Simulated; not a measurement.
**Si vacancy + C on the Si site in silicon**

Computed with PBE, PAW (plane waves to 420 eV). A 2×2×2 supercell of 64 sites was used; the energies come from a 2×2×2 shifted sampling of its zone. Sites at the start: the Si site; Si 2.37 Å away. Finite-size and sampling errors can reach tenths of an eV here. PBE underestimates the host's gap, which shifts levels and can delocalise carriers. Spin–orbit coupling is left out. Each state is the lowest found from its start.

Formation energies E_f are those of the neutral cell. Chemical conditions: impurity bounded by its compound with the host (Δμ(Si) = 0.00 eV, Δμ(C) = -0.41 eV, bounded by 6H silicon carbide; only phases computed here count, gases as isolated molecules at 0 K). Reference phases: C: graphite, Si: silicon.

```csv
charge,moment (μB),point group,largest move off a lattice site (Å),"E_f, impurity bounded by its compound with the host (eV)",above the lowest spin state (eV)
+1†,fractional,–,0.57,–,0.00
0,0.0,C3v,0.57,5.14,0.00
0,not spin-polarised,C3v,0.57,5.14,0.00
−1†,fractional,–,0.55,–,0.00
−1†,fractional,–,0.55,–,0.00
−2,not spin-polarised,Cs,0.54,–,0.00
−2†,fractional,–,0.54,–,0.00
```

† Not settled in this cell, so no level is given: charge +1: fractional moment, a level filled in part; charge −1: fractional moment.

Point groups are those of the whole cell at tolerances of 0.03 and 0.1 Å ("near" where only the looser one holds); none is given for unsettled states.

Starting moments that weren't kept: charge +1 began with 1 μB and ended with 0.5; charge 0 began with 2 μB and ended with 0.0; charge −1 began with 3 μB and ended with 0.5; charge −2 began with 2 μB and ended with 0.5.

All states together cost roughly 4 core-hours.
